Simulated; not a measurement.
Start from ZnAu in the CsCl type structure (space group Pm-3m, No. 221; relaxed with 0.1 eV smearing).

```xyz
2
Lattice="3.1286 0.0000 0.0000 0.0000 3.1286 0.0000 0.0000 0.0000 3.1286" Properties=species:S:1:pos:R:3 pbc="T T T"
Zn     1.5643     1.5643     1.5643
Au     0.0000     0.0000     0.0000
```

Cartesian axes are those of the cell as printed.

The values are results of PBEsol, no spin-orbit coupling, not measurements.

Strains are applied to the cell and any free atomic positions relax.

One change was made to it. Results:

The shortest interatomic distance shrinks by 0.0155 Å to 2.694 Å; the energy goes up by 0.8 meV/atom.

Task: What was done to the base?
(A) tensor shear ε_xy = +0.29 %
(B) tensor shear ε_xy = +0.86 %
(C) tensor shear ε_xy = +2.00 %

Result: B, tensor shear ε_xy = +0.86 %. For comparison, the shortest interatomic distance in the other runs: tensor shear ε_xy = +0.29 % gives 2.704 Å; tensor shear ε_xy = +2.00 % gives 2.673 Å.

No phonon test of stability was made.
